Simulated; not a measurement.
Structure of amorphous In12Ga6Zn6O33 (periodic cell):

```yaml
crystal:
  lattice:
    - [9.28887, 0.00000, 0.00000]
    - [0.00000, 9.28887, 0.00000]
    - [0.00000, 0.00000, 9.28887]
  atoms:
    - { symbol: In, position: [0.86693, 0.82934, 0.67365] }
    - { symbol: In, position: [0.10555, 0.45338, 0.35205] }
    - { symbol: In, position: [0.88013, 0.57583, 0.05039] }
    - { symbol: In, position: [0.50655, 0.92871, 0.69502] }
    - { symbol: In, position: [0.19804, 0.35355, 0.01727] }
    - { symbol: In, position: [0.60253, 0.04186, 0.37422] }
    - { symbol: In, position: [0.49385, 0.48495, 0.16280] }
    - { symbol: In, position: [0.18451, 0.98497, 0.85737] }
    - { symbol: In, position: [0.91466, 0.83941, 0.28423] }
    - { symbol: In, position: [0.25767, 0.83147, 0.49987] }
    - { symbol: In, position: [0.89609, 0.19581, 0.49152] }
    - { symbol: In, position: [0.57540, 0.82194, 0.02162] }
    - { symbol: Ga, position: [0.11663, 0.64615, 0.79939] }
    - { symbol: Ga, position: [0.67913, 0.23969, 0.75574] }
    - { symbol: Ga, position: [0.27397, 0.19741, 0.50319] }
    - { symbol: Ga, position: [0.56291, 0.66871, 0.50917] }
    - { symbol: Ga, position: [0.49841, 0.13585, 0.01824] }
    - { symbol: Ga, position: [0.11702, 0.06963, 0.21231] }
    - { symbol: Zn, position: [0.80358, 0.26963, 0.14174] }
    - { symbol: Zn, position: [0.83962, 0.99143, 0.96759] }
    - { symbol: Zn, position: [0.85321, 0.49449, 0.64284] }
    - { symbol: Zn, position: [0.56843, 0.33834, 0.46584] }
    - { symbol: Zn, position: [0.21995, 0.70938, 0.13803] }
    - { symbol: Zn, position: [0.37388, 0.47129, 0.69377] }
    - { symbol: O, position: [0.15946, 0.77825, 0.94392] }
    - { symbol: O, position: [0.27312, 0.02850, 0.62786] }
    - { symbol: O, position: [0.69173, 0.16242, 0.94333] }
    - { symbol: O, position: [0.56743, 0.39066, 0.67693] }
    - { symbol: O, position: [0.84872, 0.95746, 0.46568] }
    - { symbol: O, position: [0.92346, 0.04395, 0.16132] }
    - { symbol: O, position: [0.68055, 0.85201, 0.82092] }
    - { symbol: O, position: [0.10749, 0.18357, 0.37876] }
    - { symbol: O, position: [0.91799, 0.60888, 0.82151] }
    - { symbol: O, position: [0.43012, 0.19229, 0.38489] }
    - { symbol: O, position: [0.70091, 0.45117, 0.09051] }
    - { symbol: O, position: [0.52935, 0.52465, 0.38263] }
    - { symbol: O, position: [0.92068, 0.42381, 0.45547] }
    - { symbol: O, position: [0.24360, 0.38839, 0.54307] }
    - { symbol: O, position: [0.42725, 0.68868, 0.09884] }
    - { symbol: O, position: [0.49744, 0.85917, 0.45502] }
    - { symbol: O, position: [0.42688, 0.31706, 0.01420] }
    - { symbol: O, position: [0.22197, 0.48356, 0.83649] }
    - { symbol: O, position: [0.96636, 0.99007, 0.80027] }
    - { symbol: O, position: [0.98914, 0.37279, 0.10157] }
    - { symbol: O, position: [0.55412, 0.00447, 0.15654] }
    - { symbol: O, position: [0.72573, 0.22877, 0.34001] }
    - { symbol: O, position: [0.86311, 0.28663, 0.69904] }
    - { symbol: O, position: [0.75332, 0.66990, 0.56024] }
    - { symbol: O, position: [0.41661, 0.98992, 0.89455] }
    - { symbol: O, position: [0.78948, 0.78658, 0.09663] }
    - { symbol: O, position: [0.17265, 0.88765, 0.29334] }
    - { symbol: O, position: [0.40628, 0.69391, 0.64595] }
    - { symbol: O, position: [0.62771, 0.09878, 0.61682] }
    - { symbol: O, position: [0.20078, 0.12394, 0.04141] }
    - { symbol: O, position: [0.02058, 0.64922, 0.22969] }
    - { symbol: O, position: [0.26156, 0.48412, 0.19902] }
    - { symbol: O, position: [0.08895, 0.73887, 0.61884] }
```

Methods: PBE, scalar-relativistic without spin-orbit coupling; r2SCAN, scalar-relativistic without spin-orbit coupling; HSE06, scalar-relativistic without spin-orbit coupling. Neutral PBE cell, which sets geometry, pressure and energy: sampling: a 2×2×2 Γ-centred mesh; Fermi-Dirac width 0.02 eV; no spin polarisation. Exact exchange is cut at the faces of this 9 Å cell, which leaves hybrid gaps a finite-size error.

The cell was made by melting and quenching with the CHGNet potential and then relaxed with DFT. O atoms were pushed apart under 1.9 Å during the dynamics, to hinder bonds among them. The hot cell started wider than the set density and was brought back towards it in steps. It is the lowest in DFT energy of 2 quenches. It is a model cell: composition and starting density were chosen by hand, and all elements were melted together. No dispersion term was used. Its density started from a set value of 5.63 and ended at 5.63 g/cm³. The quench (nominally 84 K/ps over its main leg) was far faster than any real one, so the model tends to hold more defects than a real film. A cell of this size samples the disorder only roughly. The volume was held where the preparation left it.

Problem. Give the pressure, the energy against reference phases and the spacing of the highest filled and lowest empty levels.

Solution. 
The pressure on a 2×2×2 Γ-centred mesh is 0.93 GPa. The largest force and stress component on that mesh (the relaxation ran on the zone centre alone) is 0.07 eV/Å and 2.3 GPa. The energy relative to bixbyite In2O3 + spinel ZnGa2O4 + wurtzite ZnO (lowest mix at this level among the phases computed, not always the ambient ones) is 0.197 eV/atom and the level gap on a 2×2×2 Γ-centred mesh (PBE) is 0.51 eV. The level gap at the zone centre (PBE) comes out as 0.52 eV, the level gap at the zone centre (r2SCAN) comes out as 0.90 eV and the level gap at the zone centre (HSE06) is 1.98 eV. The distance between the nearest levels spread over more than a fifth of the atoms or a third of the atoms of their main element (six at least) (PBE, zone centre) is 0.92 eV.

Problem. At PBE and the zone centre, how localised are the states just below and above the Fermi level (participation number: the atoms over which a state spreads)?

Solution. The highest filled state is spread over 5.4 atoms' worth, largest on O37, with weights by element (charge in smoothed Voronoi cells) O 0.87, Zn 0.10, In 0.02. The lowest empty state is spread over 50.9 atoms' worth, largest on In10, with weights by element (charge in smoothed Voronoi cells) O 0.53, In 0.29, Zn 0.09.

At PBE the levels at the filled edge of the gap are localised (band-tail or defect states), and the nearest spread-out levels lie 0.9 eV apart at the zone centre.

Cut-offs for bonds: In-In 3.12 Å, In-Ga 2.90 Å, In-Zn 2.90 Å, In-O 2.74 Å, Ga-Ga 2.68 Å, Ga-Zn 2.68 Å, Ga-O 2.16 Å, Zn-Zn 2.68 Å, Zn-O 2.54 Å, O-O 1.58 Å. Two cations that share two anions don't count as bonded, nor two that share one unless they lie closer than In-In 3.04 Å, In-Ga 2.82 Å, In-Zn 2.82 Å, Ga-Ga 2.61 Å, Ga-Zn 2.61 Å, Zn-Zn 2.61 Å.
